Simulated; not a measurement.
Consider KTaO$_{3}$ in the cubic perovskite structure (space group Pm-3m, No. 221; a = 3.952 Å). Axes: x, y, z lie along the cube axes.

Level of theory: LDA (PAW, no spin-orbit coupling).

Perturbation: the cell is stretched by 3.00 % along z with no lateral relaxation; the atoms keep their centrosymmetric sites, where the forces vanish by symmetry, so a polar (ferroelectric) shift of Ta against O was not tried.

What happens to the energy relative to the base and stress?

The energy goes up by 15 meV/atom; the stress (xx, yy, zz, yz, xz, xy; compression positive) comes out as (-2.29, -2.29, -12.56, 0.00, 0.00, 0.00) GPa.

Whether these cells are dynamically stable was not tested.
